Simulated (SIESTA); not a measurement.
# Several settings converged on a (001) slab of TaC (cut from a parent of space group no. 225; 8 atoms in the cell)

```xyz
8
Lattice="3.1379 0.0000 0.0000 -3.1379 3.1379 0.0000 0.0000 0.0000 20.6566" Properties=species:S:1:pos:R:3 pbc="T T T"
C     -1.5690     1.5690     9.2189
C      0.0000     0.0000     7.0000
C     -1.5690     1.5690    13.6566
C      0.0000     0.0000    11.4377
Ta     0.0000     0.0000     9.2189
Ta    -1.5690     1.5690     7.0000
Ta     0.0000     0.0000    13.6566
Ta    -1.5690     1.5690    11.4377
```

Base method: GGA PBEsol, numerical atomic orbitals TZP, PseudoDojo PBEsol standard norm-conserving potentials (rewritten from UPF to PSML) (SIESTA 5.4.2).

Base settings: XC.functional = GGA; XC.authors = PBEsol; potentials = PseudoDojo PBEsol standard; PAO.BasisSize = TZP; PAO.EnergyShift = 0.01 Ry; MeshCutoff = 350 Ry; kgrid.MonkhorstPack = 7 7 1; OccupationFunction = MP; OccupationMPOrder = 0; ElectronicTemperature = 100 meV.

Core times come from one kind of shared machine, to one figure; runs under 30 s give none.

**The vacuum**

The k-point mesh stays at the base's, so the ladder's end is converged at best in this setting alone.

Only quantities that move along the ladder and can be compared are tabulated; forces are left out, as grid noise moves with the cell.

| vacuum between outermost atoms (Å) | free energy less the last step's (meV/atom) | core time / last (rough) |
|---|---|---|
| 3.0 | -153.31 | 0.8 |
| 5.0 | -18.04 | 0.9 |
| 7.0 | -0.03 | 0.5 |
| 10.0 | 0.00 | 0.8 |
| 14.0 | 0.00 | 0.8 |
| 30.0 | 0.00 | 1 |

Smallest vacuum between outermost atoms (Å) that holds the free energy within 2 meV/atom of the last step, with all finer ones: 7.0; the step before is off by 18 meV/atom.

**The k-point mesh**

Only quantities that move along the ladder and can be compared are tabulated.

```tsv
kgrid.MonkhorstPack	free energy less the last step's (meV/atom)	largest difference of a force vector from the last step's (eV/Å)	core time / last (rough)
3 3 1	104.27	0.729	0.3
5 5 1	1.61	0.185	0.2
7 7 1	-3.06	0.182	0.3
8 8 1	-0.10	0.073	0.2
32 32 1	0.00	0.000	1
```

Coarsest kgrid.MonkhorstPack that holds the free energy within 2 meV/atom of the last step, with all finer ones: 8 8 1, at about 0.2 of the last step's time; the step before is off by 3.1 meV/atom.

Coarsest kgrid.MonkhorstPack that holds the forces within 0.02 eV/Å: not settled: the last two steps still differ by 0.073 eV/Å, over half the tolerance, so the ladder does not show it.

**The cutoff of the real-space grid**

The k-point mesh stays at the base's, so the ladder's end is converged at best in this setting alone.

Only quantities that move along the ladder and can be compared are tabulated.

```csv
MeshCutoff,free energy less the last step's (meV/atom),largest difference of a force vector from the last step's (eV/Å),core time / last (rough)
175 Ry (202 Ry used),-1.25,0.012,0.3
210 Ry (263 Ry used),-0.77,0.007,0.3
245 Ry (254 Ry used),-1.18,0.007,0.2
350 Ry (404 Ry used),-0.20,0.004,0.5
420 Ry (504 Ry used),-0.08,0.004,0.5
700 Ry (757 Ry used),0.00,0.000,1
```

Coarsest MeshCutoff that holds the free energy within 0.5 meV/atom of the last step, with all finer ones: 350 Ry (404 Ry used); the step before is off by 1.2 meV/atom.

Lowest requested MeshCutoff that holds the forces within 0.01 eV/Å of the last step, with all higher requests: 210 Ry (263 Ry used, a finer grid than the 245 Ry request gets), at about 0.3 of the last step's time; the step before is off by 0.012 eV/Å.

On the base run: the starting cell has typed, rounded lattice constants, without a prior relaxation at this level. The slab is cut from that crystal, and its faces are unrelaxed. Its lattice was rescaled by up to half a per cent. Spin polarisation is off. Values carry the incompleteness of an atom-centred basis. In the base run, forces exceed 1 eV/Å.
